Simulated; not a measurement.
Amorphous Si$_{24}$O$_{30}$C$_{8}$N$_{6}$H$_{6}$

Preparation: random packing, a CHGNet melt and quench, and a DFT relaxation. O and N atoms were pushed apart under 1.9 Å during the dynamics, to hinder bonds among them. The hot cell started wider than the set density and was brought back towards it in steps. It is the lowest in DFT energy of 2 quenches. It is a model cell: composition and starting density were chosen by hand, and all elements were melted together. No dispersion term was used.

Methods: PBE, scalar-relativistic without spin-orbit coupling; r2SCAN, scalar-relativistic without spin-orbit coupling; HSE06, scalar-relativistic without spin-orbit coupling. Geometry, pressure, stress and energy are those of the PBE run. Its sampling: a 2×2×2 Γ-centred mesh; Fermi-Dirac width 0.01 eV; collinear spin, started from moments on atoms (at the end a net moment of 0.0 μB, with unpaired spins of both signs, a broken-symmetry state; no other order was tried). Other functionals are single points at the zone centre (r2SCAN at 500 eV; exact exchange cut at the cell's faces), free to take moments where seeds were set. In the spin-polarised cell the level spacing at the Fermi energy can part levels of unlike spin.

```yaml
number_of_atoms_in_the_cell: 74
Density (held, not predicted): 2.20 g/cm³
volume_per_atom: 13.67 Å^3
Pressure on a 2×2×2 Γ-centred mesh: -0.53 GPa
Largest force and stress component on that mesh (the relaxation ran on the zone centre alone): 0.13 eV/Å and 0.6 GPa
Level spacing at the Fermi energy on a 2×2×2 Γ-centred mesh (PBE): 0.46 eV
Level spacing at the Fermi energy at the zone centre (PBE): 0.51 eV
Level spacing at the Fermi energy at the zone centre (r2SCAN): 0.76 eV
Level spacing at the Fermi energy at the zone centre (HSE06): 1.24 eV
net_moment: 0.00 μB (unpaired spins of both signs, a broken-symmetry state)
```

Bonds are counted up to Si-Si 2.60 Å, Si-O 2.02 Å, Si-C 2.19 Å, Si-N 2.04 Å, Si-H 1.70 Å, O-O 1.58 Å, O-C 1.70 Å, O-N 1.64 Å, O-H 1.16 Å, C-C 1.78 Å, C-N 1.62 Å, C-H 1.32 Å, N-N 1.70 Å, N-H 1.26 Å, H-H 0.90 Å. Two cations that share two anions don't count as bonded, nor two that share one unless they lie closer than Si-Si 2.38 Å, Si-C 2.00 Å, C-C 1.63 Å.

- Mean coordination of Si: 3.83 (1 with 2, 3 with 3, 19 with 4, 1 with 5)
- Mean coordination of O: 2.00 (1 with 1, 28 with 2, 1 with 3)
- Mean coordination of C: 3.50 (4 with 3, 4 with 4)
- Mean coordination of N: 2.67 (2 with 2, 4 with 3)
- Mean coordination of H: 1.00 (6 with 1)
- Mean Si-O bond: 1.670 Å (spread 0.052 Å, 54 counted)
- Mean Si-C bond: 1.933 Å (spread 0.041 Å, 14 counted)

Its density started from a set value of 2.20 g/cm³. The simulated quench (nominally 710 K/ps over its main leg) is rapid and tends to freeze in more defects than a deposited or slowly cooled glass has. A cell of this size samples the disorder only roughly. The volume was held where the preparation left it and the shape relaxed, at a PBE pressure of -0.5 GPa (tension). Stress components on the final sampling reach 0.6 GPa. On a 2×2×2 Γ-centred mesh force components of up to 0.13 eV/Å stay, since the relaxation ran on the zone centre alone.
